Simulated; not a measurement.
**Pressure series in CdSe**

Base system: CdSe in the zinc blende structure (space group F-43m, No. 216).

CdSe has the cubic space group F-43m (No. 216), the zinc blende structure, Pearson symbol cF8. Conventional cell: a = 6.133 Å, b = 6.133 Å, c = 6.133 Å, α = 90.00°, β = 90.00°, γ = 90.00°. Cd on 4a is coordinated by 4 Se at 2.656 Å (tetrahedral). Se on 4d has 4 Cd at 2.656 Å (tetrahedral). (Neighbours: up to the widest gap in distance over summed covalent radii, below 1.35, at either atom; cation-cation and far metal-metal contacts left out.)
(The calculation used a cell of 2 atoms; values per cell refer to that cell.)

Cell and atoms are relaxed at each pressure.

Calculations: plane-wave PAW DFT at the r2SCAN level (unnamed code 500 eV), no spin-orbit coupling.

For the base:

| Property | Result |
|---|---|
| Band gap | 1.04 eV |

### Question
The aim is a band gap between 0.92 eV and 0.99 eV. Which of these changes reaches it?
A) pressure 4.5 GPa
B) pressure 30 GPa
C) pressure −2 GPa
D) pressure 15 GPa
E) pressure 2.1 GPa

### Answer
C, pressure −2 GPa. It gives 0.94 eV; pressure 30 GPa gives 1.64 eV; pressure 4.5 GPa gives 1.20 eV; pressure 2.1 GPa gives 1.12 eV; pressure 15 GPa gives 1.44 eV. Changes not listed may reach it too

Load acts through the strain it causes; cell and atoms are relaxed under it. Whether these cells are dynamically stable was not tested. Tetrahedral semiconductors of this kind turn to denser phases somewhere between about 1 and 50 GPa; those were not computed, so compressed cells here can lie past the real transition.
